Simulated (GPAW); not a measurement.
## Input and output of a self-consistent single point for ZrPt₃ (Pm-3m, 4 atoms in the cell) (GPAW)

Method: PBEsol, GPAW PAW datasets PBEsol (made by gpaw-setup) (plane waves; GPAW).

Input:

```python
from ase import Atoms
from ase.dft.kpoints import monkhorst_pack
from ase.units import GPa
from gpaw import GPAW, PW, FermiDirac

atoms = Atoms(['Zr', 'Pt', 'Pt', 'Pt'],
              cell=[[3.926761, 0.000000, 0.000000],
                    [0.000000, 3.926761, 0.000000],
                    [0.000000, 0.000000, 3.926761]],
              scaled_positions=[[0.000000, 0.000000, 0.000000],
                                [0.500000, 0.500000, 0.000000],
                                [0.000000, 0.500000, 0.500000],
                                [0.500000, 0.000000, 0.500000]],
              pbc=True)

calc = GPAW(mode=PW(600),
            xc='PBEsol',
            kpts=monkhorst_pack((9, 9, 9)) + [0.5 / 9, 0.5 / 9, 0.5 / 9],
            occupations=FermiDirac(0.05),
            nbands=-12,
            convergence={'forces': 0.001},
            symmetry={'symmorphic': False, 'tolerance': 0.0005},
            maxiter=100)

atoms.calc = calc

energy = atoms.get_potential_energy()
print('Energy (eV):', round(energy, 6))
forces = atoms.get_forces()
print('Forces (eV/Ang):')
print(forces.round(5))
stress = atoms.get_stress()
print('Stress (GPa, Voigt):', (stress / GPa).round(4))
```

Output (repeated stretches shortened):

```
Input parameters:
  convergence: {forces: 0.001}
  kpts: [[-0.38888889 -0.38888889 -0.38888889],
         [-0.38888889 -0.38888889 -0.27777778],
         [-0.38888889 -0.38888889 -0.16666667],
         ...,
         [ 0.5         0.5         0.27777778],
         [ 0.5         0.5         0.38888889],
         [ 0.5         0.5         0.5       ]]
  maxiter: 100
  mode: {ecut: 600.0,
         name: pw}
  nbands: -12
  occupations: {fixmagmom: False,
                name: fermi-dirac,
                width: 0.05}
  symmetry: {symmorphic: False,
             tolerance: 0.0005}
  xc: PBEsol

species:
  Zr:
    name: Zirconium
    Z: 40.0
    valence: 12
    core: 28
    charge: 0.0
    file: Zr.PBEsol.gz

    # Using partial waves for Zr as LCAO basis

  Pt:
    name: Platinum
    Z: 78.0
    valence: 16
    core: 62
    charge: 0.0
    file: Pt.PBEsol.gz

    # Using partial waves for Pt as LCAO basis

Reference energy: -1598544.623884  # eV

Spin-paired calculation

Convergence criteria:
 Maximum [total energy] change in last 3 cyles: 0.0005 eV / valence electron
 Maximum integral of absolute [dens]ity change: 0.0001 electrons / valence electron
 Maximum integral of absolute [eigenst]ate change: 4e-08 eV^2 / valence electron
 Maximum change in the atomic [forces] across last 2 cycles: 0.001 eV/Ang OR
Maximum error relative to the maximum force is below inf
 Maximum number of scf [iter]ations: 100

Symmetries present (total): 48
Symmetries with fractional translations: 0
729 k-points: 9 x 9 x 9 Monkhorst-Pack grid + [1/18,1/18,1/18]
35 k-points in the irreducible part of the Brillouin zone
       k-points in crystal coordinates                weights
   0:     0.05555556    0.05555556    0.05555556          8/729
   1:     0.16666667    0.05555556    0.05555556         24/729
   2:     0.16666667    0.16666667    0.05555556         24/729
   [... 7 lines left out ...]
          ...
  34:     0.50000000    0.50000000    0.50000000          1/729

Wave functions: Plane wave expansion
  Cutoff energy: 600.000 eV
  Number of coefficients (min, max): 1992, 2035
  Pulay-stress correction: 0.000000 eV/Ang^3 (de/decut=0.000000)

Occupation numbers: Fermi-Dirac:
  width: 0.0500  # eV

Eigensolver

Densities:
  Coarse grid: 24*24*24 grid
  Fine grid: 48*48*48 grid
  Total Charge: 0.000000

Density mixing:
  Method: separate
  Backend: pulay
  Linear mixing parameter: 0.05
  old densities: 5
  Damping of long wavelength oscillations: 50

Hamiltonian:
  XC and Coulomb potentials evaluated on a 48*48*48 grid
  External potential:
    NoExternalPotential

XC parameters: PBEsol with 2 nearest neighbor stencil

Number of atoms: 4
Number of atomic orbitals: 49
Number of bands in calculation: 42
Number of valence electrons: 60
Bands to converge: occupied

Density initialized from atomic densities
  42 bands from LCAO basis set

Atomic positions and initial magnetic moments

Positions:
   0 Zr     0.000000    0.000000    0.000000    ( 0.0000,  0.0000,  0.0000)
   1 Pt     1.963380    1.963380    0.000000    ( 0.0000,  0.0000,  0.0000)
   2 Pt     0.000000    1.963380    1.963380    ( 0.0000,  0.0000,  0.0000)
   3 Pt     1.963380    0.000000    1.963380    ( 0.0000,  0.0000,  0.0000)

Unit cell:
           periodic     x           y           z      points  spacing
  1. axis:    yes    3.926761    0.000000    0.000000    24     0.1636
  2. axis:    yes    0.000000    3.926761    0.000000    24     0.1636
  3. axis:    yes    0.000000    0.000000    3.926761    24     0.1636

  Lengths:   3.926761   3.926761   3.926761
  Angles:   90.000000  90.000000  90.000000

Effective grid spacing dv^(1/3) = 0.1636

     iter     time        total  log10-change:
                         energy   eigst   dens  force
iter:   1 --:--:--   -36.676199
iter:   2 --:--:--   -35.911533   -0.88  -1.32
iter:   3 --:--:--   -34.495873   -1.45  -1.38
iter:   4 --:--:--   -34.167327   -2.26  -1.58
iter:   5 --:--:--   -33.928433   -1.93  -1.74
iter:   6 --:--:--   -33.971687   -2.45  -2.26
iter:   7 --:--:--   -33.917527   -2.75  -2.20
iter:   8 --:--:--   -33.920677   -3.73  -3.03
iter:   9 --:--:--   -33.918292c  -4.15  -2.79
iter:  10 --:--:--   -33.918335c  -4.51  -2.95
iter:  11 --:--:--   -33.918506c  -4.59  -3.29
iter:  12 --:--:--   -33.918661c  -4.96  -3.71
iter:  13 --:--:--   -33.918637c  -5.00  -3.62
iter:  14 --:--:--   -33.918620c  -6.56  -3.79
iter:  15 --:--:--   -33.918600c  -6.59  -3.89
iter:  16 --:--:--   -33.918591c  -6.87  -3.93
iter:  17 --:--:--   -33.918586c  -7.45c -3.99
iter:  18 --:--:--   -33.918571c  -6.40  -4.04c
iter:  19 --:--:--   -33.918571c  -7.82c -4.91c
iter:  20 --:--:--   -33.918572c  -8.48c -4.94c -28.96c

Converged after 20 iterations.

Dipole moment: (-0.000000, -0.000000, -0.000000) |e|*Ang

Energy contributions relative to reference atoms: (reference = -1598544.623884)

Kinetic:         +3.062592
Potential:       -7.489071
External:        +0.000000
XC:             -28.145505
Entropy (-ST):   -0.001873
Local:           -1.345651
SIC:             +0.000000
--------------------------
Free energy:    -33.919508
Extrapolated:   -33.918572

Showing only first 2 kpts
 Kpt  Band  Eigenvalues  Occupancy
  0    28     13.26703    1.99998
  0    29     14.92256    0.00000
  0    30     15.31880    0.00000
  0    31     15.31880    0.00000

  1    28     13.21229    1.99999
  1    29     13.61434    1.97887
  1    30     15.19641    0.00000
  1    31     15.38530    0.00000

Fermi level: 13.84132

No gap
No difference between direct/indirect transitions
Energy (eV): -33.918572

Forces in eV/Ang:
  0 Zr    0.00000    0.00000    0.00000
  1 Pt   -0.00000    0.00000   -0.00000
  2 Pt   -0.00000    0.00000    0.00000
  3 Pt   -0.00000   -0.00000    0.00000

Stress tensor:
    -0.089410     0.000000     0.000000
     0.000000    -0.089410     0.000000
     0.000000     0.000000    -0.089410
Stress (GPa, Voigt): [-14.3251 -14.3251 -14.3251   0.       0.       0.    ]
```

The run converged in 20 iterations. GPAW prints stress with tension positive.

The starting cell comes from a database of computed structures (which also holds hypothetical and non-ambient phases and stackings), without a prior relaxation at this level. Its lattice was rescaled by a random factor within 2.5 % of one. Spin-orbit coupling is off. Spin polarisation is off. With a pressure of about 14 GPa the cell is away from its equilibrium volume at this level.

Cost on one core of a shared machine: roughly 90 s.
